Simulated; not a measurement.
Take SnSe2 in the CdI2 type structure (space group P-3m1, No. 164; a = 3.840 Å, c = 6.006 Å; layered, stacked along the Cartesian z axis) as the base. Axes: x lies along a and z along c of the hexagonal cell.

The values are results of plane-wave PAW DFT at the PBE-D3(BJ) level (unnamed code 420 eV), no SOC, not measurements.

Strains are applied to the cell and any free atomic positions relax; under biaxial strain the out-of-plane vector relaxes too; under stress the whole cell relaxes.

One change was made to it. Results:

```tsv
quantity	base	after
smallest direct gap	0.82 eV	0.66 eV
band gap	0.36 eV	0.23 eV
```

Problem. Name the change that was made.
(A) biaxial strain +0.13 %, plane normal [001], relaxed out of plane
(B) uniaxial stress, 2 GPa compression along x
(C) uniaxial stress, 0.5 GPa compression along z

Solution. C, uniaxial stress, 0.5 GPa compression along z. For comparison, the band gap in the other runs: biaxial strain +0.13 %, plane normal [001], relaxed out of plane gives 0.35 eV; uniaxial stress, 2 GPa compression along x gives 0.39 eV.

Beyond what the load breaks, stability against distortions was not tested. A zero or small gap of SnSe2 under uniaxial stress, 0.5 GPa compression along z can be the functional's error rather than a property of the material.
